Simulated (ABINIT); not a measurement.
## Convergence test for TaS₂ (P-3m1, 3 atoms in the cell)

```yaml
crystal:
  lattice:
    - [3.30066, 0.00000, 0.00000]
    - [-1.65033, 2.85845, 0.00000]
    - [0.00000, 0.00000, 6.01810]
  atoms:
    - { symbol: Ta, position: [0.00000, 0.00000, 0.00000] }
    - { symbol: S, position: [0.66667, 0.33333, 0.75428] }
    - { symbol: S, position: [0.33333, 0.66667, 0.24572] }
```

Computed with PBE, norm-conserving pseudopotentials (PseudoDojo nc-sr-05 PBE standard) (plane waves; ABINIT).

The starting cell comes from a database of computed structures (which also holds hypothetical and non-ambient phases and stackings), without a prior relaxation at this level. Its lattice was rescaled by a random factor within 2.5 % of one. Spin polarisation is off; with an odd number of electrons in the cell that forces a metal, and a magnetic state may lie lower. In the base run, with a pressure of about 12 GPa the cell is away from its equilibrium volume at this level. In the base run, forces exceed 1 eV/Å.

Held fixed: pseudos = [Ta.upf, S.upf]; ecut = 789 eV; ixc = 11; occopt = 3; tsmear = 0.1 eV; ngkpt = 8 8 4; nshiftk = 1; shiftk = 0 0 0; potentials = PseudoDojo nc-sr-05 PBE standard; nband = 18; kptopt = 1; nstep = 80.

ΔF is the free energy per atom less that of the last row (3.7e-14 Ha).

| toldfe | ΔF (meV/atom) | pressure (GPa) | largest force (eV/Å) | iterations |
|---|---|---|---|---|
| 0.0037 Ha | 0.01 | 12.23 | 1.423 | 5 |
| 0.00037 Ha | 0.01 | 12.23 | 1.423 | 5 |
| 3.7e-05 Ha | 0.00 | 12.09 | 1.435 | 6 |
| 3.7e-06 Ha | 0.00 | 12.10 | 1.438 | 7 |
| 3.7e-07 Ha | 0.00 | 12.09 | 1.438 | 8 |
| 3.7e-08 Ha | 0.00 | 12.09 | 1.438 | 8 |
| 1e-09 Ha | 0.00 | 12.09 | 1.439 | 9 |
| 3.7e-10 Ha | 0.00 | 12.09 | 1.439 | 10 |
| 3.7e-12 Ha | 0.00 | 12.09 | 1.439 | 11 |
| 3.7e-14 Ha | 0.00 | 12.09 | 1.439 | 20 |

Pressure within 0.05 GPa of the last row: from toldfe = 3.7e-05 Ha on; the one before it is off by 0.14 GPa. The value it settles on is 12.09 GPa at this level of theory and with the other settings as held.

Largest force within 0.005 eV/Å of the last row: from toldfe = 3.7e-05 Ha on; the one before it is off by 0.016 eV/Å. The value it settles on is 1.439 eV/Å at this level of theory and with the other settings as held.
